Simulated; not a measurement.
**Input and output of a self-consistent single point for CaF (P6_3mc, 4 atoms in the cell) (unnamed code)**

Method of the run: PBEsol, PAW files made with PBE (plane waves; the unnamed code).

Input:

Unnamed-code input:
```yaml
# CaF
crystal:
  lattice:
    - [3.953220, 0.000000, 0.000000]
    - [-1.976610, 3.423589, 0.000000]
    - [0.000000, 0.000000, 6.436370]
  atoms:
    - { symbol: Ca, position: [0.333333, 0.666667, 0.999880] }
    - { symbol: Ca, position: [0.666667, 0.333333, 0.499880] }
    - { symbol: F, position: [0.333333, 0.666667, 0.375120] }
    - { symbol: F, position: [0.666667, 0.333333, 0.875120] }
kpoints:
  mp_grid: { grid: [13, 13, 7] }
hamiltonian:
  xc: pbesol
  pseudopotentials: { paw: { folder: ./paw }, kind: paw }
scf:
  occupations: { method: gaussian, width: 0.01 Ry }
output:
  forces: true
  eigenvalues: true
  stress: true
```

Output, abridged:

```
WARN the atoms were moved onto the symmetric positions of the space group found under crystal.symmetry.tolerance 1.0e-5 (fractional …
WARN basis.ecutwfc = 420 eV, the default
WARN dft: RAYON_NUM_THREADS=1 ignored (pool sized by the plan → 1); use --threads N
Pseudopotentials: kind: paw
Pseudopotential: Ca, paw, valence charge 10
Pseudopotential: F, paw, valence charge 7
Crystal: 4 atoms, lattice volume = 87.111 Å³
Basis set: ecut = 420 eV, 1737 PW (Γ), exchange–correlation on 54×54×90 points (8 copies of the dense FFT grid, shifted against one another)
Bands: 21, of which v1, the nominal top of the filled ones, is band 17 counted from 1 (16 counted from 0)
Symmetry: 12 space group operations
Space group: P63mc (ITA 186), of the structure as read, at distance tolerance 4.4e-5 Å
k-points: 84 of 1183 (time reversal used)
PAW frozen core: Ca, regenerated for the run's functional, and the local potential with it
PAW frozen core: F, regenerated for the run's functional, and the local potential with it
Initial density: superposition of atomic densities (chi_scale 0.1, normalization cell, long waves kept (reshape's long-wave potential 0.00 eV rms))
Initial wavefunctions: pseudopotential atomic-orbital guess
Eigensolver: davidson
Functional: x = pbesol(κ = 0.804, μ = 0.12345679012345678), c = pbesol(β = 0.046)
SCF iter   1: F=—  HF=-5205.346815 eV  |F-HF|=—  |Δ(HF+E_count)|=         —  Δρ=2.96e-1  dr2=7.58e1  ethr=3.10e-3  ⟨swp⟩=8.0  Hψ=10485  notcnv=0
all-band conjugate gradients solve this SCF's bands
preconditioner: auto → Kerker (q_TF=auto, 2.332 Å⁻¹)
SCF iter   2: F=—  HF=-5193.391493 eV  |F-HF|=—  |Δ(HF+E_count)|=    1.20e1  Δρ=2.97e-2  dr2=1.03e0  ethr=3.10e-3  ⟨swp⟩=4.1  Hψ=5366  notcnv=0
SCF iter   3: F=—  HF=-5193.244995 eV  |F-HF|=—  |Δ(HF+E_count)|=   1.46e-1  Δρ=1.82e-2  dr2=4.13e-1  ethr=3.03e-3  ⟨swp⟩=2.0  Hψ=2574  notcnv=0
SCF iter   4: F=—  HF=-5193.112083 eV  |F-HF|=—  |Δ(HF+E_count)|=   1.33e-1  Δρ=3.95e-3  dr2=1.52e-2  ethr=1.21e-3  ⟨swp⟩=3.1  Hψ=4148  notcnv=0
SCF iter   5: F=—  HF=-5193.113267 eV  |F-HF|=—  |Δ(HF+E_count)|=   1.18e-3  Δρ=8.19e-4  dr2=9.10e-4  ethr=4.48e-5  ⟨swp⟩=2.2  Hψ=2414  notcnv=0
SCF iter   6: F=—  HF=-5193.113185 eV  |F-HF|=—  |Δ(HF+E_count)|=   8.13e-5  Δρ=2.33e-4  dr2=8.84e-5  ethr=2.68e-6  ⟨swp⟩=2.8  Hψ=3222  notcnv=0
SCF iter   7: F=—  HF=-5193.113179 eV  |F-HF|=—  |Δ(HF+E_count)|=   6.07e-6  Δρ=1.01e-4  dr2=1.43e-5  ethr=2.60e-7  ⟨swp⟩=2.6  Hψ=2507  notcnv=0
SCF iter   8: F=—  HF=-5193.113176 eV  |F-HF|=—  |Δ(HF+E_count)|=   2.92e-6  Δρ=3.22e-5  dr2=1.20e-6  ethr=4.20e-8  ⟨swp⟩=2.9  Hψ=2972  notcnv=0
SCF iter   9: F=-5193.113176 eV  HF=-5193.113176 eV  |F-HF|=3.76e-8  |Δ(HF+E_count)|=   2.04e-7  Δρ=7.99e-6  dr2=6.66e-8  ethr=2.94e-10  ⟨swp⟩=5.1  Hψ=9898  notcnv=0
SCF 1 converged in 9 iterations: F = -5193.113176 eV  dr2 = 6.66e-8
SCF converged after 9 iterations
Free energy (F): -5193.113176 eV
Harris-Foulkes:  -5193.113176 eV  (|F-HF|=3.76e-8)
Internal energy: -5193.079486 eV  (E = F + TS)
E sigma→0 (E₀):  -5193.096331 eV
Entropy (-TS):   -0.033690 eV (-8.423 meV/atom)
Fermi energy:    7.028632 eV
--- Per-component energies (eV) ---
  E_band       = -405.653286
  E_kinetic    = 899.401412
  E_local      = -2967.670334  (includes V_loc(G=0)·N_el)
  E_nonlocal   = 356.280204
  E_hartree    = 1052.962452
  E_xc         = -403.969860
  E_vxc        = -510.521503  (∫ρ·V_xc dr)
  E_paw        = -2082.593099  (= ΣΔE_a)
  E_vpaw       = -289.064338  (= ΣTr[D̂ρ^β])
  E_aug_tail   = 0.001376  (compensation charges beyond the density's cutoff)
  E_ewald      = -2047.814109
  E_core_change = 0.322474  (= ΣΔE_core)
  E_smearing   = -0.033690  (= −TS)
  E_closure    = -0.000000  (closes the sum)
  Σ components = -5193.113176   (vs F -5193.113176, Δ=0.00e0)
--- Forces (eV/Å), atoms counted from 1 ---
  atom   1  Ca    -0.00000000    -0.00000000    -0.00331194
  atom   2  Ca    -0.00000000     0.00000000    -0.00331194
  atom   3  F     -0.00000000    -0.00000000     0.00327809
  atom   4  F     -0.00000000     0.00000000     0.00327809
  max |Σ_I F_I| component: 6.77e-5 eV/Å
--- Stress (GPa, compression-positive) ---
       -1.342328       0.000000      -0.000000
       -0.000000      -1.342328      -0.000000
        0.000000      -0.000000      -1.796913
  P = ⅓ Tr σ = -1.4939 GPa (-14.939 kbar)
  The stress holds the Pulay correction. Without it, at fixed plane waves, as pw.x and ABINIT print it: P = -1.6593 GPa
--- Band table (eV; the first three rows and the last of 84) ---
  k-point 0: bands = ["-35.4176", "-35.3996", "-18.8051", "-18.5532", "-16.4576", "-16.4371", "-16.4371", "-16.4120", "-16.4120", "-16.2761", "-0.6416", "-0.4116", "-0.3928", "-0.3928", "-0.3068", "-0.3068", "4.4280", "7.3078", "8.9061", "9.0093", "9.0093"]
  k-point 1: bands = ["-35.4167", "-35.4005", "-18.7941", "-18.5674", "-16.4464", "-16.4359", "-16.4359", "-16.4132", "-16.4132", "-16.2832", "-0.6426", "-0.4384", "-0.3889", "-0.3889", "-0.3114", "-0.3114", "4.5483", "7.0864", "9.0257", "9.0554", "9.0554"]
  k-point 2: bands = ["-35.4142", "-35.4030", "-18.7625", "-18.6061", "-16.4324", "-16.4324", "-16.4167", "-16.4167", "-16.4164", "-16.3039", "-0.6395", "-0.5025", "-0.3778", "-0.3778", "-0.3241", "-0.3241", "4.8854", "6.5759", "9.1865", "9.1865", "9.2778"]
  k-point 83: bands = ["-35.3958", "-35.3955", "-18.8546", "-18.8502", "-16.5075", "-16.4974", "-16.4888", "-16.4861", "-16.1382", "-16.1329", "-0.5824", "-0.5816", "-0.4134", "-0.3996", "-0.2413", "-0.2401", "7.2027", "7.3873", "8.1063", "8.1360", "9.3712"]
```

The run converged in 9 iterations.

The starting cell comes from a database of computed structures (this CaF crystal is hypothetical: the known solid fluoride of calcium is the difluoride), without a prior relaxation at this level. The unnamed code's pressure includes its estimate of the finite-basis (Pulay) stress. The nominal top filled band and the band above it overlap in energy around the Fermi energy, so the cell is a metal in this run. The run was made without spin polarisation, so it does not tell whether a magnetic state lies lower.
